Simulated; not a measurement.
The parent structure is Sn in the diamond structure (space group Fd-3m, No. 227; a = 6.656 Å; relaxed with 0.1 eV smearing). Axes: x, y, z lie along the cube axes.

Computed with Kohn–Sham DFT with the PBE functional, run with PAW and 420 eV plane waves, scalar-relativistic without spin-orbit coupling.

One thing is altered: compressive biaxial strain of 1.67 % in the plane normal to [111], as in epitaxy on a mismatched substrate; the out-of-plane cell vector and the atoms relax.

**Question.** What does the calculation give for the energy relative to the base after the change?

**Answer.** The energy increases by 5.2 meV/atom.

**Question.** What happens to the out-of-plane strain?

**Answer.** The out-of-plane strain amounts to +0.92 %.

Stability against distortions was not tested.
